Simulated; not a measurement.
Defect migration in beta Si3N4 with all lengths changed by -1 %: interstitial H, charge state +1. Level of theory: PBE, PAW (plane waves to 420 eV).

Cell of 84 host sites held at the strained lattice (strain from the relaxed PBE one, atoms relaxed); a 2×2×2 k-point mesh shifted by half a step along c; Fermi-Dirac width 0.01 eV, spin-restricted; finite-size errors left in. No zero-point or tunnelling terms. The charge state is imposed; whether it is stable for some Fermi level was not computed. Sites that were not tried may lie lower.

A. H moves alone to another site; the atom moves 2.04 Å along (-0.12, 0.18, 0.08) of the unit cell; the moving atom starts with neighbours N at 1.09, N at 1.61; 3 Si at 2.20 Å and ends with N at 1.03; Si at 2.15, 2 Si at 2.16 Å; saddle order not checked.
B. H moves alone to another site; the atom moves 1.56 Å along (-0.09, -0.03, -0.50) of the unit cell; the moving atom starts with neighbours N at 1.03; Si at 2.15, 2 Si at 2.16 Å and ends with N at 1.03; Si at 2.15, 2 Si at 2.16 Å; the start lies 0.51 eV above the lowest site run; saddle order not checked, on a symmetry element.

A band can be held on a symmetry element, so unchecked saddle points there may be too high.

Problem. Order them by forward barrier (lowest first) at the level PBE, PAW.

Solution. B (0.55 eV), A (1.76 eV)
